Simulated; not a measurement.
# Pb: response to strain

Start from Pb in the fcc (Cu type) structure (space group Fm-3m, No. 225; a = 4.934 Å; relaxed with 0.1 eV smearing). Axes: x, y, z lie along the cube axes.

Strains are applied to the cell and any free atomic positions relax; under biaxial strain the out-of-plane vector relaxes too.

Level of theory: PBEsol, scalar-relativistic without spin-orbit coupling.

Candidates:
(a) biaxial strain −0.42 %, plane normal [111], relaxed out of plane
(b) biaxial strain −2.08 %, plane normal [111], relaxed out of plane
(c) biaxial strain −1.25 %, plane normal [111], relaxed out of plane

Notes on the quantities. in-plane stress: mean in-plane stress (compression positive).

### Question
Order them by in-plane stress, highest first.

### Answer
(b) biaxial strain −2.08 %, plane normal [111], relaxed out of plane (+1.8 GPa), (c) biaxial strain −1.25 %, plane normal [111], relaxed out of plane (+1.1 GPa), (a) biaxial strain −0.42 %, plane normal [111], relaxed out of plane (+0.3 GPa)

No phonon test of stability was made.
